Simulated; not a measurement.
# Gaps and masses across 8 crystals of space group Fm-3m

All by the program with r2SCAN, rigid bands; geometry: cell and atoms relaxed with PBEsol.

```json
[
 {"Crystal": "MgSe", "volume per atom (Å³)": "20.2", "band gap": "2.50 eV", "electron conductivity mass": "0.31 mₑ", "E_g(mₑ/m* − 1)": "-"},
 {"Crystal": "SrO", "volume per atom (Å³)": "16.8", "band gap": "3.79 eV", "electron conductivity mass": "0.51 mₑ", "E_g(mₑ/m* − 1)": "-"},
 {"Crystal": "CaO", "volume per atom (Å³)": "13.5", "band gap": "4.20 eV", "electron conductivity mass": "0.57 mₑ", "E_g(mₑ/m* − 1)": "-"},
 {"Crystal": "RbBr", "volume per atom (Å³)": "40.1", "band gap": "4.98 eV", "electron conductivity mass": "0.39 mₑ", "E_g(mₑ/m* − 1)": "7.9 eV"},
 {"Crystal": "KCl", "volume per atom (Å³)": "30.4", "band gap": "5.91 eV", "electron conductivity mass": "0.45 mₑ", "E_g(mₑ/m* − 1)": "7.1 eV"},
 {"Crystal": "KF", "volume per atom (Å³)": "18.7", "band gap": "6.95 eV", "electron conductivity mass": "0.55 mₑ", "E_g(mₑ/m* − 1)": "-"},
 {"Crystal": "LiCl", "volume per atom (Å³)": "16.2", "band gap": "7.47 eV", "electron conductivity mass": "0.48 mₑ", "E_g(mₑ/m* − 1)": "8.0 eV"},
 {"Crystal": "LiF", "volume per atom (Å³)": "8.0", "band gap": "10.20 eV", "electron conductivity mass": "0.89 mₑ", "E_g(mₑ/m* − 1)": "-"}
]
```

The last column is given only for masses below 0.5 mₑ in one nearly round valley (density-of-states mass close to the conductivity mass). KF has such a valley too, but a heavier mass.

Question: Does the electron mass follow the gap, and the gap the size of the cell?

Answer: The mass follows the gap loosely (rank correlation 0.50), and the gap follows the volume per atom weakly at most (-0.38). Rows with one valley and with several are mixed here. Lightest electrons: MgSe (Fm-3m); heaviest: LiF (Fm-3m).

Masses are for dilute carriers at 300 K, harmonic means over directions unless an axis is named. Spin-orbit coupling is left out.

Formula and space group known from diffraction (Crystallography Open Database), not checked to be the room-temperature form: RbBr (Fm-3m).
